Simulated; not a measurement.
Start of a relaxation of BAs-ML on BAs-ML (facing As atop As and B atop B, which symmetry holds and which is mostly a maximum against sliding; BAs-ML a predicted or substrate-bound sheet, here free):

```yaml
crystal:
  lattice:
    - [3.37504, 0.00000, 0.00000]
    - [-1.68752, 2.92287, 0.00000]
    - [0.00000, 0.00000, 21.35000]
  atoms:
    - { symbol: B, position: [0.33333, 0.66667, 0.42155] }
    - { symbol: As, position: [0.66667, 0.33333, 0.42155] }
    - { symbol: B, position: [0.33333, 0.66667, 0.57845] }
    - { symbol: As, position: [0.66667, 0.33333, 0.57845] }
```

The numbers are results of PBE+D3(BJ) (plane waves to 420 eV, PAW), not measurements. Spin–orbit coupling is left out. Its k-point mesh 12×12×1, Fermi–Dirac width 0.01 eV. A dipole correction is on.

Held fixed: the whole cell; free forces relaxed under 0.012 eV/Å.

What does it relax into, and how much energy is released?

The energy falls by 0.209 eV, and the end has space group P-6m2, which the start had and the run cannot lower; the largest move of an atom within the cell is 0.412 Å (B3).

```yaml
crystal:
  lattice:
    - [3.37504, 0.00000, 0.00000]
    - [-1.68752, 2.92287, 0.00000]
    - [0.00000, 0.00000, 21.35000]
  atoms:
    - { symbol: B, position: [0.33333, 0.66667, 0.40226] }
    - { symbol: As, position: [0.66667, 0.33333, 0.40280] }
    - { symbol: B, position: [0.33333, 0.66667, 0.59774] }
    - { symbol: As, position: [0.66667, 0.33333, 0.59720] }
```
